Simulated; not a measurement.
Consider a 12-atom supercell of Nb in the bcc (W type) structure (space group Im-3m, No. 229; a = 3.303 Å) at its relaxed geometry.

Level of theory: Kohn–Sham DFT with the r2SCAN functional, run with PAW and 500 eV plane waves, no SOC.

One neutral defect a cell, atoms relaxed at fixed cell.

One change was made to it. Results:

```csv
quantity,base,after
largest displacement of a host atom from its site in the perfect cell,–,0.02 Å
pressure,0.3 GPa,0.4 GPa
```

Q: Which change produced these results?
(A) Mo on a Nb site, symmetric start (arrangement A)
(B) Ta on a Nb site (arrangement B)
(C) Mo on a Nb site (arrangement B)

A: B, Ta on a Nb site (arrangement B). For comparison, the pressure in the other runs: Mo on a Nb site (arrangement B) gives -2.0 GPa; Mo on a Nb site, symmetric start (arrangement A) gives -2.0 GPa.

In so small a cell the defect repeats every few ångströms: this is an ordered compound, not a dilute defect. Defects with a symmetric start kept the site's symmetry and may sit on a saddle; the others started slightly shaken. The final runs are not spin-polarised. An odd electron count without spin: Nb11Mo.
